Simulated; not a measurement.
Computed with PBEsol, no spin-orbit coupling.

One of the cells below gave these results:

* **Pressure (mean of the normal stresses, compression positive)**: 16.2 GPa
* **Band gap**: zero

Cell A:

```
CELL_PARAMETERS angstrom
      3.28991     0.00000     0.00000
      0.00000     3.28991     0.00000
      0.00000     0.00000     3.62763
ATOMIC_POSITIONS crystal
  Si 0.00000 0.00000 0.00000
  Ni 0.00000 0.50000 0.50000
  Ni 0.50000 0.00000 0.50000
  Ni 0.50000 0.50000 0.00000
```

Cell B:

```
CELL_PARAMETERS angstrom
      3.61669     0.00000     0.00000
      0.00000     3.46161     0.00000
      0.00000     0.00000     3.46161
ATOMIC_POSITIONS crystal
  Si 0.00000 0.00000 0.00000
  Ni 0.00000 0.50000 0.50000
  Ni 0.50000 0.00000 0.50000
  Ni 0.50000 0.50000 0.00000
```

Cell C:

```
CELL_PARAMETERS angstrom
      3.48826     0.00000     0.00000
      0.00000     3.48826     0.00000
      0.00000     0.00000     3.43459
ATOMIC_POSITIONS crystal
  Si 0.00000 0.00000 0.00000
  Ni 0.00000 0.50000 0.50000
  Ni 0.50000 0.00000 0.50000
  Ni 0.50000 0.50000 0.00000
```

Problem. Which cell is it?

Solution. Cell A, which is Ni3Si in the Cu3Au type structure (space group Pm-3m, No. 221; not spin-polarised; relaxed with 0.1 eV smearing) after the change biaxial strain −4.96 %, plane normal [001], relaxed out of plane. The others: cell B has pressure -9.3 GPa and band gap zero; cell C has pressure -1.7 GPa and band gap zero.

No phonon test of stability was made. The final runs are not spin-polarised.
